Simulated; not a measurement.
## Several settings converged on AgCl (Fm-3m, 2 atoms in the cell)

```
CELL_PARAMETERS angstrom
      0.00000     2.76112     2.76112
      2.76112     0.00000     2.76112
      2.76112     2.76112     0.00000
ATOMIC_POSITIONS crystal
  Ag 0.00000 0.00000 0.00000
  Cl 0.50000 0.50000 0.50000
```

Base method: PBE (plane waves, PAW).

Base settings: basis.ecutwfc = 30.9 Ry; kpoints.mp_grid.grid = 8 8 8; hamiltonian.xc = pbe; hamiltonian.pseudopotentials = {kind: paw} (the program's default PAW files); scf.occupations.method = fermi_dirac; scf.occupations.width = 0.0015 Ry.

**Zone-centre phonons against the cutoff**

In this ladder: scf.occupations.method = fixed; scf.occupations.width = default; phonons.method = dfpt; phonons.dielectric = true; phonons.rigid_motions = translations.

The mesh stays at the base's, so the ladder's end is converged at best in this setting alone.

Frequencies are those of the unrelaxed cell, without the LO-TO term of polar crystals.

Only quantities that move along the ladder and can be compared are tabulated.

ε∞ and Born charges come from denser meshes that the program picks itself.

```tsv
basis.ecutwfc	highest zone-centre frequency (cm⁻¹)	largest Born charge (mean of the diagonal) (e)	mean ε∞
15.4 Ry	122.9	1.430	5.054
18.4 Ry	133.8	1.419	5.112
21.7 Ry	114.5	1.434	5.136
26.1 Ry	113.4	1.436	5.140
30.9 Ry	113.6	1.436	5.140
37.1 Ry	113.4	1.436	5.140
46.3 Ry	113.4	1.436	5.140
```

Coarsest basis.ecutwfc that holds the largest Born charge (mean of the diagonal) within 0.005 e of the last step, with all finer ones: 21.7 Ry; the step before is off by 0.017 e.

Coarsest basis.ecutwfc that holds the highest zone-centre frequency within 5 cm⁻¹ of the last step, with all finer ones: 21.7 Ry; the step before is off by 20 cm⁻¹.

Coarsest basis.ecutwfc that holds the mean ε∞ within 0.02 of the last step, with all finer ones: 21.7 Ry; the step before is off by 0.027.

**The force threshold of a relaxation**

On AgCl (I4mm, 2 atoms in the cell): one atom moved by 0.15 angstrom.

In this ladder: relax = atoms.

The mesh stays at the base's, so the ladder's end is converged at best in this setting alone.

Only quantities that move along the ladder and can be compared are tabulated.

```csv
relax.f_tol,free energy less the last step's (meV/atom),largest force left (eV/Å),relaxation steps
0.2 eV/Å,3.56,0.1418,2
0.1 eV/Å,0.01,0.0053,3
0.05 eV/Å,0.01,0.0053,3
0.03 eV/Å,0.01,0.0052,4
0.02 eV/Å,0.01,0.0052,4
0.01 eV/Å,0.01,0.0052,4
0.005 eV/Å,0.00,0.0002,5
0.002 eV/Å,0.00,0.0002,5
0.001 eV/Å,0.00,0.0002,5
```

Coarsest relax.f_tol that holds the free energy within 0.05 meV/atom of the last step, with all finer ones: 0.1 eV/Å; the step before is off by 3.6 meV/atom.

Coarsest relax.f_tol that holds the largest force left within 0.02 eV/Å of the last step, with all finer ones: 0.1 eV/Å; the step before is off by 0.14 eV/Å.

On the base run: the starting cell has typed, rounded lattice constants, without a prior relaxation at this level. Its lattice was rescaled by up to half a per cent.

Keys are those of the program.
